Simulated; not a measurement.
Surface energy of the (10-11) surface of hcp Co, ferromagnetic in its 1x1 cell, outermost plane spacing 0.32 Å in the ideal cut, worked from total energies, which count from the potentials' own zero.

Method: PBE (plane waves to 420 eV, PAW).

Set-up: 12 atoms, 9.8 Å thick at the start (thin: gaps and levels are the slab's own); mesh 15x8x1; 0.1 eV smearing; dipole correction on; all atoms relaxed; held to the part of the start's symmetry that mesh and held atoms allow; spin-polarised, no spin-orbit, no U.

```json
[
 {"quantity": "slab, Co12", "value": "-61510.3480 eV"},
 {"quantity": "bulk cell, Co2, on the slab's in-plane mesh", "value": "-10252.3035 eV"},
 {"quantity": "area of one face", "value": "11.403 Å²"}
]
```

Question: What surface energy follows, as the mean over the slab's two faces?

Answer: the slab holds N = 6 bulk cells, so E(slab) − N·E(bulk) = 3.473 eV. Divided by 2A = 22.81 Å² this is 152.3 meV/Å², and with 1 eV/Å² = 16.02 J/m², γ = 2.44 J/m².
